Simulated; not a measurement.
**Input and output of a self-consistent single point for AlN (F-43m, 2 atoms in the cell) (unnamed code)**

Method of the run: LDA (PW92), PAW files made with PBE (plane waves; the unnamed code).

The input file:

Unnamed-code input:
```yaml
crystal:
  lattice:
    - [0.000000, 2.183995, 2.183995]
    - [2.183995, 0.000000, 2.183995]
    - [2.183995, 2.183995, 0.000000]
  atoms:
    - { symbol: Al, position_ang: [0.000000, 0.000000, 0.000000] }
    - { symbol: N, position_ang: [3.275993, 3.275993, 3.275993] }
basis:
  ecutwfc: 420.0
kpoints:
  mp_grid:
    grid: [7, 7, 7]
hamiltonian:
  xc: lda
  pseudopotentials:
    paw: { folder: ./paw }
    kind: paw
scf:
  occupations:
    method: fixed
output:
  forces: true
  eigenvalues: true
  stress: true
```

Output, abridged:

```
WARN dft: RAYON_NUM_THREADS=1 ignored (pool sized by the plan → 1); use --threads N
Pseudopotentials: kind: paw
Pseudopotential: Al, paw, valence charge 3
Pseudopotential: N, paw, valence charge 5
Crystal: 2 atoms, lattice volume = 20.835 Å³
Basis set: ecut = 420 eV, 411 PW (Γ)
Bands: 8, of which v1, the nominal top of the filled ones, is band 4 counted from 1 (3 counted from 0)
Symmetry: 24 space group operations
Space group: F-43m (ITA 216), of the structure as read, at distance tolerance 2.8e-5 Å
k-points: 20 of 343 (time reversal used)
PAW frozen core: Al, regenerated for the run's functional, and the local potential with it
PAW frozen core: N, regenerated for the run's functional, and the local potential with it
Initial density: superposition of atomic densities (chi_scale 0.1, normalization cell, long waves kept (reshape's long-wave potential 0.00 eV rms))
Initial wavefunctions: pseudopotential atomic-orbital guess
Eigensolver: davidson
Functional: x = slater, c = lda
SCF iter   1: F=—  HF=-891.282917 eV  |F-HF|=—  |Δ(HF+E_count)|=         —  Δρ=1.34e-1  dr2=4.56e0  ethr=3.10e-3  ⟨swp⟩=4.0  Hψ=1046  notcnv=0  defer=1
all-band conjugate gradients solve this SCF's bands
preconditioner: auto → none
SCF iter   2: F=—  HF=-890.058512 eV  |F-HF|=—  |Δ(HF+E_count)|=    1.22e0  Δρ=7.77e-2  dr2=7.78e-1  ethr=3.10e-3  ⟨swp⟩=2.8  Hψ=502  notcnv=0  defer=25
SCF iter   3: F=—  HF=-889.826623 eV  |F-HF|=—  |Δ(HF+E_count)|=   2.32e-1  Δρ=2.20e-2  dr2=5.26e-2  ethr=3.10e-3  ⟨swp⟩=2.4  Hψ=344  notcnv=0  defer=35
SCF iter   4: F=—  HF=-889.806524 eV  |F-HF|=—  |Δ(HF+E_count)|=   2.01e-2  Δρ=8.83e-4  dr2=5.13e-5  ethr=6.57e-4  ⟨swp⟩=2.0  Hψ=224  notcnv=0  defer=38
SCF iter   5: F=—  HF=-889.806492 eV  |F-HF|=—  |Δ(HF+E_count)|=   3.18e-5  Δρ=2.79e-4  dr2=5.97e-6  ethr=6.42e-7  ⟨swp⟩=2.0  Hψ=239  notcnv=0  defer=37
SCF iter   6: F=-889.806488 eV  HF=-889.806488 eV  |F-HF|=2.74e-8  |Δ(HF+E_count)|=   3.62e-6  Δρ=2.56e-5  dr2=6.25e-8  ethr=1.25e-9  ⟨swp⟩=4.2  Hψ=916  notcnv=0
SCF 1 converged in 6 iterations: F = -889.806488 eV  dr2 = 6.25e-8
SCF converged after 6 iterations
Free energy (F): -889.806488 eV
Harris-Foulkes:  -889.806488 eV  (|F-HF|=2.74e-8)
Internal energy: -889.806488 eV  (E = F + TS)
E sigma→0 (E₀):  -889.806488 eV
Fermi energy:    6.669281 eV
--- Per-component energies (eV) ---
  E_band       = 13.292111
  E_kinetic    = 156.008811
  E_local      = -209.724260  (includes V_loc(G=0)·N_el)
  E_nonlocal   = 46.592198
  E_hartree    = 76.189927
  E_xc         = -97.881963
  E_vxc        = -106.526672  (∫ρ·V_xc dr)
  E_paw        = -564.524392  (= ΣΔE_a)
  E_vpaw       = -25.440734  (= ΣTr[D̂ρ^β])
  E_aug_tail   = 0.000790  (compensation charges beyond the density's cutoff)
  E_ewald      = -296.603360
  E_core_change = 0.135761  (= ΣΔE_core)
  E_smearing   = -0.000000  (= −TS)
  E_closure    = 0.000000  (closes the sum)
  Σ components = -889.806488   (vs F -889.806488, Δ=0.00e0)
--- Forces (eV/Å), atoms counted from 1 ---
  atom   1  Al    -0.00000000     0.00000000     0.00000000
  atom   2  N      0.00000000    -0.00000000     0.00000000
  max |Σ_I F_I| component: 1.30e-16 eV/Å
--- Stress (GPa, compression-positive) ---
       -3.630180      -0.000000      -0.000000
       -0.000000      -3.630180       0.000000
       -0.000000       0.000000      -3.630180
  P = ⅓ Tr σ = -3.6302 GPa (-36.302 kbar)
  The stress holds the Pulay correction. Without it, at fixed plane waves, as pw.x and ABINIT print it: P = -4.0019 GPa
--- Band table (eV; the first three rows and the last of 20) ---
  k-point 0: bands = ["-8.1417", "6.6693", "6.6693", "6.6693", "10.8963", "19.0231", "19.0231", "19.0231"]
  k-point 1: bands = ["-7.8411", "5.2165", "6.5683", "6.5683", "12.0178", "18.3212", "19.2044", "19.2044"]
  k-point 2: bands = ["-7.0409", "2.8281", "6.3597", "6.3597", "13.3537", "17.2267", "18.5449", "18.5449"]
  k-point 19: bands = ["-5.3758", "2.6636", "2.9651", "4.6684", "12.5693", "17.1365", "18.8396", "19.3370"]
```

The run converged in 6 iterations.

The starting cell comes from a database of computed structures (which also holds hypothetical and non-ambient phases and stackings), without a prior relaxation at this level. With a pressure of about -4 GPa the cell is away from its equilibrium volume at this level. The unnamed code's pressure includes its estimate of the finite-basis (Pulay) stress. The band gap should not be read off these k-points: the 7×7×7 mesh misses the X point, where zincblende AlN has its conduction-band minimum, so the smallest gap on the mesh is too large.
